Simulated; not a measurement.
Starting geometry of a relaxation of a model of amorphous Si₂₄O₄₈Mo, as a relaxation without the moments of this run left it. It is a model cell: composition and starting density were chosen by hand, and all elements were melted together. Formal charges leave 6 electrons over.

```xyz
73
Lattice="10.0144 0.1856 -0.1388 0.1856 10.7191 0.0611 -0.1388 0.0611 10.2956" Properties=species:S:1:pos:R:3 pbc="T T T"
Si     4.5404     5.1509     2.5684
Si     8.5297     4.6136    10.0881
Si     5.2314    10.4094     3.3835
Si     1.6884     9.9329     7.1030
Si     7.8821     7.5716     6.0195
Si     4.5744     3.3765     5.1671
Si     9.7468     5.1925     5.3899
Si     2.7925     7.0960     0.9336
Si     5.9416     0.2663     0.4581
Si     5.7678     3.4229     0.2097
Si     8.9349     5.4355     2.5615
Si     9.7578     1.2044     3.3516
Si     8.9605    10.3750     5.6947
Si     4.6796     4.9726     7.9713
Si     3.4867     7.5127     7.0977
Si     4.8828     8.6934     9.4218
Si     0.4964     7.6750     1.3699
Si     7.0464     6.8461     8.8108
Si     0.0312     3.6291     7.4520
Si     5.2067     7.4329     4.5521
Si     2.5924     1.0042     4.6205
Si     7.1652     1.7389     4.6206
Si     1.0254     1.3360     8.9581
Si     9.3681    10.7625     0.5369
O     10.0267     4.9532     3.8182
O      1.9999     8.0529     2.0248
O      9.6960     0.8635     9.4980
O      3.3088     5.6395     1.5406
O      3.4882     2.1765     5.3216
O      3.8235     7.9719     0.0514
O      4.1025     4.2430     3.8476
O      9.7440     0.8378     1.7788
O      9.7148    10.5449     4.2556
O      8.0011     9.0936     5.5147
O      5.2143    10.2738     9.5962
O      9.5658     6.9933     2.1773
O      6.1226     5.7214     8.0775
O      8.1369     6.1534     9.7882
O      8.4555     2.1777     3.6795
O      8.7991     4.0639     6.2300
O      5.1041     6.5564     3.1700
O      2.0863     8.3385     7.1785
O      4.6116     4.0091     9.3073
O      4.5812     8.4942     7.8302
O      5.2812     8.9909     4.1538
O      1.7711     2.4292     9.9141
O      0.9947     4.7061     6.6090
O      6.2092     7.8247     9.7962
O      1.3239     6.6586     0.2018
O      2.0972    10.7677     8.4630
O      6.1475     2.9510     4.9774
O      6.2362     0.6499     3.8468
O     10.0727    10.1443     6.8486
O      4.5521     4.1724     6.5797
O      3.9244     7.2081     5.5525
O      3.5541     0.3304     3.4829
O      9.1738     6.7038     5.5804
O      2.4138    10.6009     5.8055
O      6.5382     6.9463     5.3488
O      7.8119     7.6530     7.6446
O      7.7441    10.8440     0.4221
O      9.8030     9.1751     0.5945
O      9.7017     4.5043     1.0827
O      1.2207     1.5969     3.9285
O      7.8282     0.9719     5.9211
O      5.4965     4.2777     1.5791
O      5.5406    10.1916     1.8102
O      5.5135     1.8410     0.4655
O      7.2111     3.6631    10.0999
O      0.5738     2.1082     7.5513
O      9.5854     4.1652     8.8788
O      3.4786     6.1049     7.9656
Mo     1.5121     4.2915     0.0294
```

These are PBE, scalar-relativistic without spin-orbit coupling (plane waves to 420 eV, PAW) values and carry that method's errors. Sampling: the zone centre alone; Fermi-Dirac width 0.01 eV; collinear spin, started from moments on atoms (at the end a net moment of 4.0 μB). The cell may change its shape at fixed volume.

Bonds are counted up to Si-Si 2.60 Å, Si-O 2.10 Å, Si-Mo 2.74 Å, O-O 1.58 Å, O-Mo 2.42 Å, Mo-Mo 3.04 Å. Two cations that share two anions don't count as bonded, nor two that share one unless they lie closer than Si-Si 2.38 Å, Si-Mo 2.66 Å, Mo-Mo 2.95 Å.

What does the relaxation do?

The energy falls by 8 meV/atom in 14 steps, and the largest force component goes from 1.86 to 0.015 eV/Å. The run converged. Stress components of up to 0.2 GPa stay. Mean coordination at one set of cut-offs (metal atoms count anions alone where O, N, F or Cl are present): Si 3.96 to 3.96, O 2.06 to 2.02, Mo 4.00 to 2.00.

Which 6 atoms move most, and how (Å, apart from the cell's own change and a common shift)?


| atom | dx | dy | dz |
|---|---|---|---|
| O71 | -0.30 | 0.01 | -0.26 |
| O28 | 0.16 | 0.26 | 0.18 |
| O40 | -0.04 | -0.08 | -0.27 |
| O41 | 0.25 | 0.00 | 0.11 |
| O60 | 0.18 | -0.19 | 0.03 |
| Si19 | -0.17 | -0.09 | -0.16 |
